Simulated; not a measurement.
## (Ga,Si)(P,Si): GaPSi₂

A 16-atom cell of (Ga,Si)(P,Si) started in the zinc blende structure, site fractions Ga 0.500, Si 0.500, P 0.500, Si 0.500, short-range order 0.00 among the nearest mixed sites of the first mixed sublattice (0 is random, a negative value favours unlike neighbours), space group C2 at the end.

The mixing enthalpy is taken against the end members in the zinc blende type, relaxed in the same cell and mesh.

Values marked by level come from PBE (plane waves to 420 eV, PAW); HSE06 (plane waves to 420 eV, PAW). Geometries and values that name no level are of the first. Spin–orbit coupling is left out; PBE gaps are too small against experiment. Its k-point mesh 4×4×4, Fermi–Dirac width 0.01 eV. HSE06 ran on meshes of its own (3×3×3); its edges and gaps are taken over the mesh and over extra points off it, mostly where PBE has its edges.

| Property | Value |
|---|---|
| volume per atom | 20.70 Å³ |
| Ga–P bonds (within 1.22 times the sum of covalent radii) | 2.402 Å on average, from 2.333 to 2.458 (10) |
| Si–Si bonds (within 1.22 times the sum of covalent radii) | 2.375 Å on average, from 2.332 to 2.449 (10) |
| Ga–Si bonds (within 1.22 times the sum of covalent radii) | 2.385 Å on average, from 2.376 to 2.401 (6) |
| P–Si bonds (within 1.22 times the sum of covalent radii) | 2.338 Å on average, from 2.329 to 2.345 (6) |
| mixing enthalpy per site of the first mixed sublattice | 162 meV |
| departure of the mean lattice parameter from Vegard's line | under 0.15 %, inside the noise of the relaxations |
| PBE gap over the mesh and listed points off it | 0.31 eV |
| HSE06 gap (3×3×3 mesh) | 0.89 eV |

```yaml
crystal:
  lattice:
    - [0.00000, 5.47878, 5.47872]
    - [5.49956, -0.00875, 5.48747]
    - [5.49956, 5.48752, -0.00875]
  atoms:
    - { symbol: Ga, position: [0.00168, 0.99679, 0.99488] }
    - { symbol: Ga, position: [0.00755, 0.99569, 0.50514] }
    - { symbol: Si, position: [0.00778, 0.49700, 0.99961] }
    - { symbol: Ga, position: [0.00664, 0.49488, 0.49679] }
    - { symbol: Si, position: [0.49667, 0.00866, 0.99997] }
    - { symbol: Ga, position: [0.49161, 0.00514, 0.49569] }
    - { symbol: Si, position: [0.49561, 0.49961, 0.99700] }
    - { symbol: Si, position: [0.49470, 0.49997, 0.50866] }
    - { symbol: P, position: [0.12736, 0.13008, 0.11907] }
    - { symbol: P, position: [0.12256, 0.12744, 0.62744] }
    - { symbol: Si, position: [0.12752, 0.62248, 0.12248] }
    - { symbol: Si, position: [0.12363, 0.61765, 0.63215] }
    - { symbol: Si, position: [0.62656, 0.13215, 0.11765] }
    - { symbol: P, position: [0.61949, 0.13051, 0.63051] }
    - { symbol: Si, position: [0.62713, 0.62287, 0.12287] }
    - { symbol: P, position: [0.62349, 0.61907, 0.63008] }
```
